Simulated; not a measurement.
Band-edge transport in semiconductors and insulators: SiC (F-43m) under several functionals (unnamed code without spin-orbit coupling). The PBE cell:

Space group F-43m (No. 216); a = 4.380 Å, b = 4.380 Å, c = 4.380 Å, α = 90.00°, β = 90.00°, γ = 90.00°

| atom | site | symmetry | x | y | z |
|---|---|---|---|---|---|
| Si | 4d | -43m | 0.7500 | 0.7500 | 0.7500 |
| C | 4a | -43m | 0.0000 | 0.0000 | 0.0000 |
(The calculation used a cell of 2 atoms; values per cell refer to that cell.)

```json
[
 {"Functional": "PBE", "cell relaxed with": "PBE", "volume (Å³/atom)": "10.50", "band gap": "1.37 eV", "electron conductivity mass": "0.30 mₑ", "hole conductivity mass": "0.69 mₑ", "Seebeck coefficient, n-type 1e19 cm⁻³": "-251 μV/K"},
 {"Functional": "PBEsol", "cell relaxed with": "PBEsol", "volume (Å³/atom)": "10.34", "band gap": "1.24 eV", "electron conductivity mass": "0.30 mₑ", "hole conductivity mass": "0.68 mₑ", "Seebeck coefficient, n-type 1e19 cm⁻³": "-249 μV/K"},
 {"Functional": "r2SCAN", "cell relaxed with": "PBEsol", "volume (Å³/atom)": "10.34", "band gap": "1.71 eV", "electron conductivity mass": "0.30 mₑ", "hole conductivity mass": "0.66 mₑ", "Seebeck coefficient, n-type 1e19 cm⁻³": "-248 μV/K"},
 {"Functional": "HSE06", "cell relaxed with": "PBEsol", "volume (Å³/atom)": "10.34", "band gap": "2.23 eV", "electron conductivity mass": "0.29 mₑ", "hole conductivity mass": "0.64 mₑ", "Seebeck coefficient, n-type 1e19 cm⁻³": "-246 μV/K"}
]
```

For the band gap, PBE gives 1.37 eV and HSE06 2.23 eV: PBE lies 38 % below.

Masses are for dilute carriers at 300 K, harmonic means over directions unless an axis is named. Seebeck coefficients are for the stated density at 300 K, with one relaxation time for all states and whether or not that doping can be reached. Spin-orbit coupling is left out.
